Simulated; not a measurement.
Starting geometry of a relaxation of a model of amorphous Al28O45H6, as a machine-learned potential (CHGNet) left it. It is a model cell: composition and starting density were chosen by hand, and all elements were melted together.

```yaml
crystal:
  lattice:
    - [9.41363, 0.00000, 0.00000]
    - [0.00000, 9.41363, 0.00000]
    - [0.00000, 0.00000, 9.41363]
  atoms:
    - { symbol: Al, position: [0.34186, 0.64510, 0.91118] }
    - { symbol: Al, position: [0.23689, 0.08995, 0.17999] }
    - { symbol: Al, position: [0.75042, 0.81385, 0.66091] }
    - { symbol: Al, position: [0.36289, 0.66577, 0.28836] }
    - { symbol: Al, position: [0.86536, 0.96391, 0.43667] }
    - { symbol: Al, position: [0.68179, 0.15331, 0.23446] }
    - { symbol: Al, position: [0.25433, 0.29866, 0.01308] }
    - { symbol: Al, position: [0.51655, 0.33032, 0.82512] }
    - { symbol: Al, position: [0.62309, 0.60842, 0.89005] }
    - { symbol: Al, position: [0.19541, 0.25771, 0.47152] }
    - { symbol: Al, position: [0.23901, 0.54801, 0.56024] }
    - { symbol: Al, position: [0.03003, 0.60301, 0.80000] }
    - { symbol: Al, position: [0.94434, 0.09998, 0.02575] }
    - { symbol: Al, position: [0.40376, 0.83064, 0.69634] }
    - { symbol: Al, position: [0.30485, 0.10689, 0.70419] }
    - { symbol: Al, position: [0.12928, 0.78338, 0.08127] }
    - { symbol: Al, position: [0.83868, 0.76583, 0.11267] }
    - { symbol: Al, position: [0.01702, 0.30435, 0.74942] }
    - { symbol: Al, position: [0.68607, 0.49039, 0.31890] }
    - { symbol: Al, position: [0.73240, 0.45361, 0.66502] }
    - { symbol: Al, position: [0.04882, 0.50745, 0.26364] }
    - { symbol: Al, position: [0.87841, 0.30524, 0.44996] }
    - { symbol: Al, position: [0.56265, 0.99234, 0.90519] }
    - { symbol: Al, position: [0.82173, 0.41768, 0.02030] }
    - { symbol: Al, position: [0.78317, 0.10026, 0.75698] }
    - { symbol: Al, position: [0.59119, 0.82472, 0.39785] }
    - { symbol: Al, position: [0.48954, 0.30733, 0.49071] }
    - { symbol: Al, position: [0.23469, 0.92754, 0.42595] }
    - { symbol: O, position: [0.68820, 0.83741, 0.20291] }
    - { symbol: O, position: [0.39110, 0.83068, 0.37160] }
    - { symbol: O, position: [0.14148, 0.20092, 0.64319] }
    - { symbol: O, position: [0.78299, 0.47174, 0.47712] }
    - { symbol: O, position: [0.69519, 0.41275, 0.87187] }
    - { symbol: O, position: [0.37397, 0.20558, 0.12558] }
    - { symbol: O, position: [0.85186, 0.29035, 0.64349] }
    - { symbol: O, position: [0.61174, 0.16195, 0.81682] }
    - { symbol: O, position: [0.84649, 0.14056, 0.35632] }
    - { symbol: O, position: [0.49518, 0.75795, 0.88907] }
    - { symbol: O, position: [0.95343, 0.90942, 0.05392] }
    - { symbol: O, position: [0.71226, 0.63204, 0.72157] }
    - { symbol: O, position: [0.15094, 0.69719, 0.91023] }
    - { symbol: O, position: [0.77649, 0.79669, 0.45201] }
    - { symbol: O, position: [0.76355, 0.62247, 0.01760] }
    - { symbol: O, position: [0.56091, 0.83879, 0.59561] }
    - { symbol: O, position: [0.60154, 0.02594, 0.37175] }
    - { symbol: O, position: [0.60077, 0.31354, 0.32913] }
    - { symbol: O, position: [0.00217, 0.68276, 0.18653] }
    - { symbol: O, position: [0.84937, 0.45867, 0.21522] }
    - { symbol: O, position: [0.83548, 0.99806, 0.61297] }
    - { symbol: O, position: [0.17516, 0.43762, 0.12487] }
    - { symbol: O, position: [0.30835, 0.66070, 0.10993] }
    - { symbol: O, position: [0.80668, 0.21988, 0.08890] }
    - { symbol: O, position: [0.41523, 0.15033, 0.55284] }
    - { symbol: O, position: [0.09573, 0.48285, 0.66746] }
    - { symbol: O, position: [0.11402, 0.17243, 0.06451] }
    - { symbol: O, position: [0.94170, 0.15038, 0.84712] }
    - { symbol: O, position: [0.19654, 0.61322, 0.38124] }
    - { symbol: O, position: [0.32350, 0.39728, 0.47805] }
    - { symbol: O, position: [0.39184, 0.98405, 0.82208] }
    - { symbol: O, position: [0.97126, 0.44105, 0.89286] }
    - { symbol: O, position: [0.04278, 0.88808, 0.40616] }
    - { symbol: O, position: [0.32777, 0.26403, 0.83884] }
    - { symbol: O, position: [0.57494, 0.05526, 0.09044] }
    - { symbol: O, position: [0.22476, 0.91132, 0.16953] }
    - { symbol: O, position: [0.25289, 0.92833, 0.61314] }
    - { symbol: O, position: [0.54582, 0.61590, 0.32704] }
    - { symbol: O, position: [0.32520, 0.65199, 0.69343] }
    - { symbol: O, position: [0.55654, 0.38919, 0.64316] }
    - { symbol: O, position: [0.45350, 0.49170, 0.92184] }
    - { symbol: O, position: [0.05043, 0.35845, 0.39298] }
    - { symbol: O, position: [0.94838, 0.74900, 0.70702] }
    - { symbol: O, position: [0.21257, 0.10837, 0.36309] }
    - { symbol: O, position: [0.72533, 0.92261, 0.83719] }
    - { symbol: H, position: [0.01692, 0.82193, 0.67876] }
    - { symbol: H, position: [0.53511, 0.06382, 0.44561] }
    - { symbol: H, position: [0.63137, 0.91270, 0.15296] }
    - { symbol: H, position: [0.23759, 0.52793, 0.11146] }
    - { symbol: H, position: [0.47521, 0.12831, 0.10352] }
    - { symbol: H, position: [0.03032, 0.79683, 0.35566] }
```

Level of theory: PBE, scalar-relativistic without spin-orbit coupling (plane waves to 420 eV, PAW). Sampling: the zone centre alone; Fermi-Dirac width 0.02 eV; no spin polarisation. The cell may change its volume, not its shape.

Bonds are counted up to Al-Al 2.66 Å, Al-O 2.40 Å, Al-H 1.82 Å, O-O 1.58 Å, O-H 1.22 Å, H-H 0.90 Å. Two cations that share two anions don't count as bonded, nor two that share one unless they lie closer than Al-Al 2.59 Å.

### Question
What does the relaxation do?

### Answer
The energy falls by 4 meV/atom in 17 steps, and the largest force component goes from 0.41 to 0.020 eV/Å. Self-consistency was reached. The volume changes by +0.3 %, to 836.5 Å³ (the energy change holds a step of up to some meV/atom where a fresh plane-wave basis is taken at the new cell). Stress components of up to 3.3 GPa stay. Mean coordination at one set of cut-offs (metal atoms count anions alone where O, N, F or Cl are present): Al 4.61 to 4.64, O 3.02 to 3.02, H 1.17 to 1.00.

### Question
Which 12 atoms move most, and how (Å, apart from the cell's own change and a common shift)?

### Answer

| atom | dx | dy | dz |
|---|---|---|---|
| Al14 | -0.15 | 0.08 | -0.29 |
| H74 | -0.01 | 0.09 | 0.28 |
| O38 | 0.13 | 0.04 | 0.23 |
| Al23 | -0.08 | -0.23 | -0.06 |
| O29 | 0.21 | 0.08 | 0.04 |
| O65 | -0.10 | 0.09 | -0.17 |
| H78 | 0.06 | -0.19 | -0.06 |
| Al28 | -0.10 | 0.00 | -0.18 |
| H79 | -0.16 | -0.05 | 0.11 |
| O59 | -0.10 | -0.12 | -0.10 |
| O64 | -0.01 | 0.02 | 0.18 |
| O63 | -0.04 | -0.12 | -0.06 |
